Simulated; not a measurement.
Results of r²SCAN-D4 (PAW) for Al4C3 (R-3m, No. 166).

Settings: plane-wave cutoff 500 eV, 14×14×14 k mesh, gaussian smearing 0.02 eV, scalar-relativistic PAW data made under PBE.

Cell (relaxed at this level):

```yaml
crystal:
  lattice:
    - [1.66427, 0.96087, 8.29330]
    - [-1.66427, 0.96087, 8.29330]
    - [0.00000, -1.92174, 8.29330]
  atoms:
    - { symbol: Al, position: [0.86989, 0.86989, 0.86989] }
    - { symbol: Al, position: [0.13011, 0.13011, 0.13011] }
    - { symbol: Al, position: [0.70650, 0.70650, 0.70650] }
    - { symbol: Al, position: [0.29350, 0.29350, 0.29350] }
    - { symbol: C, position: [0.78325, 0.78325, 0.78325] }
    - { symbol: C, position: [0.21675, 0.21675, 0.21675] }
    - { symbol: C, position: [0.00000, 0.00000, 0.00000] }
```

Q: What does this level give for the band gap?

A: 
- band gap: 1.70 eV (on the SCF k mesh)

Computed values are for the static lattice.
